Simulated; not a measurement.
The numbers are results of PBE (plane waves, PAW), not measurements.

Input of a path-integral MD segment of MgB₂ (72 atoms). This metal is sampled at a single k-point, so the absolute pressures and energies are not converged with the k-mesh. Each ring of beads starts collapsed to a point, so the first steps are equilibration:

Input:
```yaml
crystal:
  lattice:
    - [9.27, 0.0, 0.0]
    - [0.0, 10.704074, 0.0]
    - [0.0, 0.0, 7.04]
  atoms:
    - { symbol: Mg, position_ang: [0.20388153, -0.0466745, 0.27846141] }
    - { symbol: B, position_ang: [1.80627553, 0.89573077, 2.01789889] }
    - { symbol: B, position_ang: [0.26663719, 1.80483607, 2.14721673] }
    - { symbol: Mg, position_ang: [1.70754046, 2.83317746, 0.30445767] }
    - { symbol: B, position_ang: [0.36825286, 3.57349756, 2.161542] }
    - { symbol: B, position_ang: [1.80967557, 4.40830396, 1.99984] }
    - { symbol: Mg, position_ang: [0.25768585, -0.00887552, 3.79327841] }
    - { symbol: B, position_ang: [1.80405251, 0.88339236, 5.73348074] }
    - { symbol: B, position_ang: [0.05601673, 1.98956564, 5.44488639] }
    - { symbol: Mg, position_ang: [1.77313606, 2.6416398, 4.04385125] }
    - { symbol: B, position_ang: [0.28425818, 3.55900011, 5.76392936] }
    - { symbol: B, position_ang: [1.64729822, 4.580017, 5.73931418] }
    - { symbol: Mg, position_ang: [0.08351549, 5.41574377, 0.37209092] }
    - { symbol: B, position_ang: [1.8884489, 6.29361181, 2.08857601] }
    - { symbol: B, position_ang: [0.28230059, 7.1173896, 2.15937833] }
    - { symbol: Mg, position_ang: [1.73908214, 8.05205724, 0.50005794] }
    - { symbol: B, position_ang: [0.31187865, 8.93510477, 2.14370829] }
    - { symbol: B, position_ang: [1.79570759, 9.78803291, 2.09994011] }
    - { symbol: Mg, position_ang: [0.15945645, 5.36833305, 3.88845292] }
    - { symbol: B, position_ang: [1.7764156, 6.35846996, 5.66132391] }
    - { symbol: B, position_ang: [0.13326146, 7.13995166, 5.73900636] }
    - { symbol: Mg, position_ang: [1.86904196, 8.11941048, 3.98779403] }
    - { symbol: B, position_ang: [0.16568803, 8.95970118, 5.73500535] }
    - { symbol: B, position_ang: [1.77231037, 9.93283483, 5.68877029] }
    - { symbol: Mg, position_ang: [3.34579255, 0.13768237, 0.33151047] }
    - { symbol: B, position_ang: [4.8351723, 0.93251517, 2.07293076] }
    - { symbol: B, position_ang: [3.29379439, 1.78587739, 2.09673752] }
    - { symbol: Mg, position_ang: [4.91089203, 2.63560951, 0.26909813] }
    - { symbol: B, position_ang: [3.3423714, 3.57553277, 2.18570285] }
    - { symbol: B, position_ang: [4.83799199, 4.41434928, 2.18360672] }
    - { symbol: Mg, position_ang: [3.49790278, 0.05866501, 3.73695755] }
    - { symbol: B, position_ang: [4.95290302, 0.95857085, 5.58197194] }
    - { symbol: B, position_ang: [3.35682683, 1.84073363, 5.74658534] }
    - { symbol: Mg, position_ang: [4.84954872, 2.63865817, 3.88798835] }
    - { symbol: B, position_ang: [3.38417454, 3.48135405, 5.65504945] }
    - { symbol: B, position_ang: [4.82254766, 4.51484923, 5.68444966] }
    - { symbol: Mg, position_ang: [3.37431498, 5.2055391, 0.3127181] }
    - { symbol: B, position_ang: [4.95852883, 6.34746357, 2.27916457] }
    - { symbol: B, position_ang: [3.40837075, 7.27744761, 2.25661627] }
    - { symbol: Mg, position_ang: [4.8777497, 8.08294743, 0.40925023] }
    - { symbol: B, position_ang: [3.41210869, 9.1106963, 2.04010711] }
    - { symbol: B, position_ang: [4.9622983, 9.8396542, 2.0581837] }
    - { symbol: Mg, position_ang: [3.0803812, 5.40430601, 3.89754319] }
    - { symbol: B, position_ang: [4.8940997, 6.2665294, 5.56364752] }
    - { symbol: B, position_ang: [3.2726986, 7.13625407, 5.71382757] }
    - { symbol: Mg, position_ang: [4.89883362, 7.97747009, 4.02758397] }
    - { symbol: B, position_ang: [3.39595521, 8.93551983, 5.69692385] }
    - { symbol: B, position_ang: [4.71451033, 9.96980211, 5.5745261] }
    - { symbol: Mg, position_ang: [6.38357653, 0.10847804, 0.33843793] }
    - { symbol: B, position_ang: [7.90494619, 0.78914314, 2.1490443] }
    - { symbol: B, position_ang: [6.41581029, 1.74638098, 2.129806] }
    - { symbol: Mg, position_ang: [8.02823513, 2.61229703, 0.45374542] }
    - { symbol: B, position_ang: [6.39984629, 3.65214275, 2.17659888] }
    - { symbol: B, position_ang: [7.93319213, 4.54266212, 2.16151695] }
    - { symbol: Mg, position_ang: [6.42958052, -0.14134099, 3.87776343] }
    - { symbol: B, position_ang: [7.98747716, 0.91115094, 5.62720397] }
    - { symbol: B, position_ang: [6.46845038, 1.8863643, 5.56505265] }
    - { symbol: Mg, position_ang: [8.04805925, 2.73362033, 3.74078439] }
    - { symbol: B, position_ang: [6.55304016, 3.48742893, 5.54828742] }
    - { symbol: B, position_ang: [7.9174258, 4.52828673, 5.78175356] }
    - { symbol: Mg, position_ang: [6.36439003, 5.45546378, 0.1808353] }
    - { symbol: B, position_ang: [8.07956558, 6.37238067, 2.1022383] }
    - { symbol: B, position_ang: [6.48370222, 7.07873762, 2.17399878] }
    - { symbol: Mg, position_ang: [8.00711508, 8.15402799, 0.4177728] }
    - { symbol: B, position_ang: [6.48353794, 8.93843156, 2.22937571] }
    - { symbol: B, position_ang: [8.01719024, 9.66940381, 2.20471516] }
    - { symbol: Mg, position_ang: [6.35062636, 5.41270287, 3.98737818] }
    - { symbol: B, position_ang: [7.98179448, 6.26825394, 5.67413677] }
    - { symbol: B, position_ang: [6.38894373, 7.20790314, 5.60042965] }
    - { symbol: Mg, position_ang: [8.14152086, 8.00941683, 3.9040248] }
    - { symbol: B, position_ang: [6.40344333, 9.01232923, 5.67884089] }
    - { symbol: B, position_ang: [7.88850682, 9.90193891, 5.76280184] }
kpoints:
  mp_grid: { grid: [1, 1, 1], shift: [0.25, 0.25, 0.25] }
basis:
  ecutwfc: 420
  ecutrho_ratio: 4
  xc_grid: 2
hamiltonian:
  xc: pbe
  pseudopotentials: { kind: paw }
scf:
  occupations: { method: fermi_dirac, width: 0.086 }
  n_extra_bands: 36
  lower_state_search: "off"
md:
  timestep: 1.0
  n_steps: 210
  ensemble: nvt_langevin
  temperature: 600.0
  friction: 0.0255
  initial_velocities: maxwell_boltzmann
  seed: 896344
  beads: auto
  quantum_up_to: 850.0
output:
  stress: true
```

Lines of its output, one a step:

```
5 beads hold the quantum spread of springs up to 850 cm⁻¹ to 0.54 % (root mean square; 1.2 % at the most)
md step     0: t =     0.00 fs  T =   591.7 K  F+E_penalty+E_count = -53659.76287583 eV  E_kin = 5.506476 eV  of the centre of 5 beads  E_kin of the nuclei = 5.584032 eV  beads 0.0000 Å about it  conserved = -53631.97615175 eV  P_inst = 1.9593 GPa  (9 SCF iter…
md step     1: t =     1.00 fs  T =   594.4 K  F+E_penalty+E_count = -53659.79102761 eV  E_kin = 5.531876 eV  of the centre of 5 beads  E_kin of the nuclei = 5.605124 eV  beads 0.0066 Å about it  conserved = -53631.97656974 eV  P_inst = 1.9403 GPa  (39 SCF ite…
md step     2: t =     2.00 fs  T =   593.9 K  F+E_penalty+E_count = -53659.77468445 eV  E_kin = 5.526842 eV  of the centre of 5 beads  E_kin of the nuclei = 5.659535 eV  beads 0.0125 Å about it  conserved = -53631.97736538 eV  P_inst = 1.9515 GPa  (39 SCF ite…
md step     3: t =     3.00 fs  T =   581.9 K  F+E_penalty+E_count = -53659.72244977 eV  E_kin = 5.415798 eV  of the centre of 5 beads  E_kin of the nuclei = 5.735779 eV  beads 0.0177 Å about it  conserved = -53631.97722535 eV  P_inst = 1.9917 GPa  (38 SCF ite…
md step     4: t =     4.00 fs  T =   586.7 K  F+E_penalty+E_count = -53659.63449755 eV  E_kin = 5.459975 eV  of the centre of 5 beads  E_kin of the nuclei = 5.821646 eV  beads 0.0221 Å about it  conserved = -53631.97668044 eV  P_inst = 2.0551 GPa  (36 SCF ite…
md step     5: t =     5.00 fs  T =   586.3 K  F+E_penalty+E_count = -53659.53460612 eV  E_kin = 5.456309 eV  of the centre of 5 beads  E_kin of the nuclei = 5.905809 eV  beads 0.0258 Å about it  conserved = -53631.97637027 eV  P_inst = 2.1229 GPa  (34 SCF ite…
md step     6: t =     6.00 fs  T =   588.2 K  F+E_penalty+E_count = -53659.42153035 eV  E_kin = 5.474311 eV  of the centre of 5 beads  E_kin of the nuclei = 5.983195 eV  beads 0.0287 Å about it  conserved = -53631.97695734 eV  P_inst = 2.1989 GPa  (33 SCF ite…
md step     7: t =     7.00 fs  T =   589.8 K  F+E_penalty+E_count = -53659.28855684 eV  E_kin = 5.489008 eV  of the centre of 5 beads  E_kin of the nuclei = 6.048781 eV  beads 0.0309 Å about it  conserved = -53631.97704813 eV  P_inst = 2.2916 GPa  (31 SCF ite…
md step     8: t =     8.00 fs  T =   592.8 K  F+E_penalty+E_count = -53659.15723080 eV  E_kin = 5.516836 eV  of the centre of 5 beads  E_kin of the nuclei = 6.099797 eV  beads 0.0327 Å about it  conserved = -53631.97621157 eV  P_inst = 2.3825 GPa  (31 SCF ite…
md step     9: t =     9.00 fs  T =   586.0 K  F+E_penalty+E_count = -53659.02074843 eV  E_kin = 5.453944 eV  of the centre of 5 beads  E_kin of the nuclei = 6.145685 eV  beads 0.0343 Å about it  conserved = -53631.97642463 eV  P_inst = 2.4723 GPa  (31 SCF ite…
md step    10: t =    10.00 fs  T =   558.2 K  F+E_penalty+E_count = -53658.86946677 eV  E_kin = 5.195430 eV  of the centre of 5 beads  E_kin of the nuclei = 6.192436 eV  beads 0.0357 Å about it  conserved = -53631.97531013 eV  P_inst = 2.5644 GPa  (31 SCF ite…
md step    11: t =    11.00 fs  T =   565.9 K  F+E_penalty+E_count = -53658.71369593 eV  E_kin = 5.266374 eV  of the centre of 5 beads  E_kin of the nuclei = 6.231556 eV  beads 0.0367 Å about it  conserved = -53631.97585980 eV  P_inst = 2.6453 GPa  (31 SCF ite…
md step    12: t =    12.00 fs  T =   544.6 K  F+E_penalty+E_count = -53658.55668897 eV  E_kin = 5.068166 eV  of the centre of 5 beads  E_kin of the nuclei = 6.264147 eV  beads 0.0374 Å about it  conserved = -53631.97521263 eV  P_inst = 2.7126 GPa  (31 SCF ite…
md step    13: t =    13.00 fs  T =   498.6 K  F+E_penalty+E_count = -53658.41790591 eV  E_kin = 4.640461 eV  of the centre of 5 beads  E_kin of the nuclei = 6.288419 eV  beads 0.0380 Å about it  conserved = -53631.97372376 eV  P_inst = 2.7537 GPa  (31 SCF ite…
md step    14: t =    14.00 fs  T =   499.2 K  F+E_penalty+E_count = -53658.31639463 eV  E_kin = 4.646291 eV  of the centre of 5 beads  E_kin of the nuclei = 6.296408 eV  beads 0.0384 Å about it  conserved = -53631.97387821 eV  P_inst = 2.7611 GPa  (31 SCF ite…
md step    15: t =    15.00 fs  T =   503.1 K  F+E_penalty+E_count = -53658.24095220 eV  E_kin = 4.682357 eV  of the centre of 5 beads  E_kin of the nuclei = 6.296138 eV  beads 0.0388 Å about it  conserved = -53631.97514295 eV  P_inst = 2.7535 GPa  (32 SCF ite…
md step    16: t =    16.00 fs  T =   522.3 K  F+E_penalty+E_count = -53658.17441413 eV  E_kin = 4.860607 eV  of the centre of 5 beads  E_kin of the nuclei = 6.309003 eV  beads 0.0394 Å about it  conserved = -53631.97557898 eV  P_inst = 2.7452 GPa  (33 SCF ite…
md step    17: t =    17.00 fs  T =   515.4 K  F+E_penalty+E_count = -53658.11677369 eV  E_kin = 4.796676 eV  of the centre of 5 beads  E_kin of the nuclei = 6.324943 eV  beads 0.0399 Å about it  conserved = -53631.97519338 eV  P_inst = 2.7368 GPa  (33 SCF ite…
md step    18: t =    18.00 fs  T =   516.4 K  F+E_penalty+E_count = -53658.06426825 eV  E_kin = 4.806231 eV  of the centre of 5 beads  E_kin of the nuclei = 6.335814 eV  beads 0.0402 Å about it  conserved = -53631.97637106 eV  P_inst = 2.7315 GPa  (34 SCF ite…
md step    19: t =    19.00 fs  T =   526.1 K  F+E_penalty+E_count = -53658.01093331 eV  E_kin = 4.896137 eV  of the centre of 5 beads  E_kin of the nuclei = 6.345670 eV  beads 0.0405 Å about it  conserved = -53631.97655268 eV  P_inst = 2.7343 GPa  (34 SCF ite…
md step    20: t =    20.00 fs  T =   542.7 K  F+E_penalty+E_count = -53657.95715646 eV  E_kin = 5.051161 eV  of the centre of 5 beads  E_kin of the nuclei = 6.351626 eV  beads 0.0407 Å about it  conserved = -53631.97689882 eV  P_inst = 2.7398 GPa  (34 SCF ite…
md step    21: t =    21.00 fs  T =   526.0 K  F+E_penalty+E_count = -53657.90651226 eV  E_kin = 4.895077 eV  of the centre of 5 beads  E_kin of the nuclei = 6.360567 eV  beads 0.0408 Å about it  conserved = -53631.97673058 eV  P_inst = 2.7444 GPa  (34 SCF ite…
md step    22: t =    22.00 fs  T =   537.3 K  F+E_penalty+E_count = -53657.88985048 eV  E_kin = 5.000158 eV  of the centre of 5 beads  E_kin of the nuclei = 6.369433 eV  beads 0.0407 Å about it  conserved = -53631.97487193 eV  P_inst = 2.7345 GPa  (34 SCF ite…
md step    23: t =    23.00 fs  T =   500.2 K  F+E_penalty+E_count = -53657.92700496 eV  E_kin = 4.655171 eV  of the centre of 5 beads  E_kin of the nuclei = 6.372322 eV  beads 0.0406 Å about it  conserved = -53631.97399346 eV  P_inst = 2.7005 GPa  (35 SCF ite…
md step    24: t =    24.00 fs  T =   530.5 K  F+E_penalty+E_count = -53657.99470451 eV  E_kin = 4.937028 eV  of the centre of 5 beads  E_kin of the nuclei = 6.378629 eV  beads 0.0405 Å about it  conserved = -53631.97410526 eV  P_inst = 2.6519 GPa  (35 SCF ite…
md step    25: t =    25.00 fs  T =   533.9 K  F+E_penalty+E_count = -53658.09851791 eV  E_kin = 4.968694 eV  of the centre of 5 beads  E_kin of the nuclei = 6.369829 eV  beads 0.0403 Å about it  conserved = -53631.97474641 eV  P_inst = 2.5874 GPa  (35 SCF ite…
md step    26: t =    26.00 fs  T =   530.6 K  F+E_penalty+E_count = -53658.23946576 eV  E_kin = 4.938523 eV  of the centre of 5 beads  E_kin of the nuclei = 6.344856 eV  beads 0.0398 Å about it  conserved = -53631.97547721 eV  P_inst = 2.5112 GPa  (35 SCF ite…
md step    27: t =    27.00 fs  T =   550.2 K  F+E_penalty+E_count = -53658.39803024 eV  E_kin = 5.120111 eV  of the centre of 5 beads  E_kin of the nuclei = 6.321556 eV  beads 0.0394 Å about it  conserved = -53631.97601108 eV  P_inst = 2.4370 GPa  (35 SCF ite…
md step    28: t =    28.00 fs  T =   554.3 K  F+E_penalty+E_count = -53658.56397510 eV  E_kin = 5.158682 eV  of the centre of 5 beads  E_kin of the nuclei = 6.299131 eV  beads 0.0393 Å about it  conserved = -53631.97709854 eV  P_inst = 2.3675 GPa  (35 SCF ite…
md step    29: t =    29.00 fs  T =   601.1 K  F+E_penalty+E_count = -53658.71704341 eV  E_kin = 5.593931 eV  of the centre of 5 beads  E_kin of the nuclei = 6.286422 eV  beads 0.0394 Å about it  conserved = -53631.97747367 eV  P_inst = 2.3123 GPa  (35 SCF ite…
md step    30: t =    30.00 fs  T =   600.0 K  F+E_penalty+E_count = -53658.85303756 eV  E_kin = 5.583630 eV  of the centre of 5 beads  E_kin of the nuclei = 6.282319 eV  beads 0.0394 Å about it  conserved = -53631.97797925 eV  P_inst = 2.2746 GPa  (35 SCF ite…
md step    31: t =    31.00 fs  T =   606.2 K  F+E_penalty+E_count = -53658.98816043 eV  E_kin = 5.642104 eV  of the centre of 5 beads  E_kin of the nuclei = 6.272133 eV  beads 0.0392 Å about it  conserved = -53631.97802641 eV  P_inst = 2.2401 GPa  (35 SCF ite…
md step    32: t =    32.00 fs  T =   615.2 K  F+E_penalty+E_count = -53659.11642548 eV  E_kin = 5.725478 eV  of the centre of 5 beads  E_kin of the nuclei = 6.257417 eV  beads 0.0390 Å about it  conserved = -53631.97867229 eV  P_inst = 2.2115 GPa  (35 SCF ite…
md step    33: t =    33.00 fs  T =   618.3 K  F+E_penalty+E_count = -53659.21346111 eV  E_kin = 5.754116 eV  of the centre of 5 beads  E_kin of the nuclei = 6.248030 eV  beads 0.0391 Å about it  conserved = -53631.97931328 eV  P_inst = 2.1992 GPa  (35 SCF ite…
md step    34: t =
```
